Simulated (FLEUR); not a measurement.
Input and output of a self-consistent single point for FeAl (P1, 2 atoms in the cell) (FLEUR).

Computed with FLEUR with PBE, all-electron FLAPW (FLEUR), scalar-relativistic valence.

The change in words: lattice scaled by 0.98. Reference geometry:
```
CELL_PARAMETERS angstrom
      2.91000     0.00000     0.00000
      0.00000     2.91000     0.00000
      0.00000     0.00000     2.91000
ATOMIC_POSITIONS crystal
  Al 0.50361 0.49765 0.50212
  Fe 0.99639 0.00235 0.99788
```

Reference input (self-consistent single point, DFT, PBE, all-electron FLAPW (FLEUR), scalar-relativistic valence): Kmax = 4.6 1/bohr; GmaxXC = 13.8 1/bohr; xcFunctional = pbe; jspins = 1; l_soc = F; mode = hist; fermiSmearingEnergy = 0.00367493 Htr; mesh (inpgen div1-3) = 10 10 10; inpgen gamma flag = true; Gmax = 13.8 1/bohr; numbands = 0; maxIterBroyd = 99. This run's input differs from it in these lines:

```diff
@@ -3,5 +3,5 @@
 &input film=f /
-2.9100000000 0.0000000000 0.0000000000
-0.0000000000 2.9100000000 0.0000000000
-0.0000000000 0.0000000000 2.9100000000
+2.8518000000 0.0000000000 0.0000000000
+0.0000000000 2.8518000000 0.0000000000
+0.0000000000 0.0000000000 2.8518000000
 1.8897261246
@@ -43,5 +43,5 @@
          <bravaisMatrix>
-            <row-1>    5.4991030225859996     0.0000000000000000     0.0000000000000000</row-1>
-            <row-2>    0.0000000000000000     5.4991030225859996     0.0000000000000000</row-2>
-            <row-3>    0.0000000000000000     0.0000000000000000     5.4991030225859996</row-3>
+            <row-1>    5.3891209621342790     0.0000000000000000     0.0000000000000000</row-1>
+            <row-2>    0.0000000000000000     5.3891209621342790     0.0000000000000000</row-2>
+            <row-3>    0.0000000000000000     0.0000000000000000     5.3891209621342790</row-3>
          </bravaisMatrix>
```

The program printed (abridged):

```
 Iteration:     1   Distance:      14.18733156 me/bohr^3
 Iteration:     2   Distance:      12.86077901 me/bohr^3
 Iteration:     3   Distance:      11.04400828 me/bohr^3
 Iteration:     4   Distance:       2.53716849 me/bohr^3
 Iteration:     5   Distance:       2.60879158 me/bohr^3
   [... 8 lines left out ...]
 Iteration:    14   Distance:       0.00010695 me/bohr^3
 Iteration:    15   Distance:       0.00014772 me/bohr^3
 Iteration:    16   Distance:       0.00001246 me/bohr^3
 Iteration:    17   Distance:       0.00000286 me/bohr^3
 Reset of history
 Run finished successfully
 Stop message:
   Structural relaxation: new displacements generated

[file out, last iteration]
             iter=     18
[...]
          total density-effective poten   -2.3951403696E+03
          total charge density-energy d   -7.4666932936E+01
 Updated energy parameters for spin:           1
[...]
 fermi energy and band-weighting factors:

[...]
FERMIE:
          first approx. to ef    (T=0)  :   0.385800 htr   (energy of the highest occ. eigenvalue)
          number of occ. states  (T=0)  :       4786
          first approx. to seigv (T=0)  : -11.508307 htr
          sum of weights of occ. states :   9.501000
          sum of semicore charge        :   0.000000 e
FERHIS:  Fermi-Energy by histogram:
          bandgap                     :   0.000002 htr
   [... lines left out ...]
          charge neutrality (T=0)     :   0.002000    (zero if the highest occ. eigenvalue is "entirely" occupied)
     EF_NEWTON:  Adjust Fermi-Energy by Newton-Method.
 Direct bandgap for spin            1 :    4.3879032683846186E-003  Htr
 ---->    free energy=                     -1515.6498499792 htr
   [... lines left out ...]
      extrapolation for T->0
 ---->    total electron energy=           -1515.6482493990 htr
 ***** TOTAL FORCES ON ATOMS *****
 TOTAL FORCE FOR ATOM TYPE=  1  X= -2.675   Y=  2.682   Z= -2.683
                       FX_TOT=-0.003589 FY_TOT= 0.002341 FZ_TOT=-0.002104
 TOTAL FORCE FOR ATOM TYPE=  2  X= -0.019   Y=  0.013   Z= -0.011
                       FX_TOT= 0.003512 FY_TOT=-0.002290 FZ_TOT= 0.002059
```

The run converged in 17 iterations. FLEUR gives forces in its relaxation mode, with a further iteration, so its stop message speaks of a relaxation. Against the reference run the free energy drops by 3.4 meV/atom. In both runs about 0.04 electrons of a core leak out of its sphere, past the 0.01 at which a warning is due, so such a small difference between two volumes is not reliable.

The starting cell has typed, rounded lattice constants, without a prior relaxation at this level. Its atoms were displaced at random from the sites of space group no. 221. For this run, on top of that: lattice scaled by 0.98. Spin polarisation is off, though PBE gives ordered FeAl a ferromagnetic ground state. Values depend on the basis (sphere radii, cutoffs, local orbitals), which need not be converged. The log's line on a gap gives a spacing of levels on this mesh, which the program prints for metals too.

Cost on one core of a shared machine: roughly 8 min.
